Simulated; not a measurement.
## Ge: response to strain and stress

Consider Ge in the diamond structure (space group Fd-3m, No. 227; a = 5.700 Å). Axes: x, y, z lie along the cube axes.

Atoms relax in every strained cell; under biaxial strain the out-of-plane vector relaxes, under stress the whole cell.

Computed with PBE-D3(BJ), scalar-relativistic without spin-orbit coupling.

Notes on the quantities. energy relative to the base: free energy F.

| variant | pressure | shortest interatomic distance | energy relative to the base |
|---|---|---|---|
| base | 0.0 GPa | 2.468 Å | 0 meV/atom |
| biaxial strain −4.50 %, plane normal [110] | 4.7 GPa | 2.400 Å | +46 meV/atom |
| biaxial strain −0.29 %, plane normal [111] | 0.3 GPa | 2.463 Å | +0.2 meV/atom |
| biaxial strain +2.51 %, plane normal [111] | -2.2 GPa | 2.477 Å | +13 meV/atom |
| isotropic strain −2.94 % | 7.1 GPa | 2.396 Å | +40 meV/atom |
| isotropic strain −1.91 % | 4.2 GPa | 2.421 Å | +16 meV/atom |
| isotropic strain +0.52 % | -0.9 GPa | 2.481 Å | +1.1 meV/atom |
| uniaxial strain ε_xx = −0.47 % | 0.3 GPa | 2.464 Å | +0.2 meV/atom |
| uniaxial strain ε_zz = +2.55 % | -1.5 GPa | 2.489 Å | +5.0 meV/atom |
| tensor shear ε_xz = −1.37 % | 0.0 GPa | 2.459 Å | +3.0 meV/atom |

Where PBE leaves no gap, as in the base, the k-mesh and 0.05 eV smearing of these runs leave anisotropic stresses uncertain by several tenths of a GPa, and small strain energies with them. The base started in C2/m and relaxed to Fd-3m at this level.
